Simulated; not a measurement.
By hand: formation energy of NbIr3 (Cu3Au type, Pm-3m) from the elements

Consider the formation energy of NbIr3 (Cu3Au type, Pm-3m) from the elements. Reaction: Nb (bcc) + 3 Ir (fcc) → NbIr3 (Cu3Au type). A negative value means that the right-hand side lies lower. The value is per atom of the solid.

NbIr3 (Cu3Au type, Pm-3m), 4 atoms in the cell; this is a cell whose start was taken from, or built on, an entry of a structure database, and that this text hasn't matched to a measured one; spin state with PBE: run without spin. Conventional cell: a = 3.9217 Å, b = 3.9217 Å, c = 3.9217 Å, α = 90.00°, β = 90.00°, γ = 90.00°.

Method: PAW, neutral cells at 0 K with nuclei at rest, on structures from PBE. The program runs with its default PAW set. Other levels take these structures. The lattices are those relaxed with PBE, so at other levels the solids can be strained, which adds to the spread. A dispersion term (D3(BJ), or D4 for r2SCAN) was computed beside these levels and is taken off wherever the name lacks it. Spin-orbit coupling is left out.

Total energies of the cells in eV, at zero smearing width. They compare only within one column; the weights balance every element.

```tsv
cell	atoms	weight	PBE	RPBE
NbIr3 (Cu3Au type)	4	+1	-40360.68355	-40407.88444
Nb (bcc)	1	−1	-4552.28421	-4559.17801
Ir (fcc)	1	−3	-11935.31051	-11948.75228
```

PBE: (-40360.68355) − (-4552.28421) − 3 × (-11935.31051) = -2.468 eV; dividing by 4 atoms gives -0.62 eV/atom.

RPBE: (-40407.88444) − (-4559.17801) − 3 × (-11948.75228) = -2.450 eV; dividing by 4 atoms gives -0.61 eV/atom.

What follows from the PBE value: A formula unit of NbIr3 has 4 atoms, so it forms with -0.6169 × 4 = -2.468 eV, or -238.1 kJ/mol at 96.485 kJ/mol per eV.
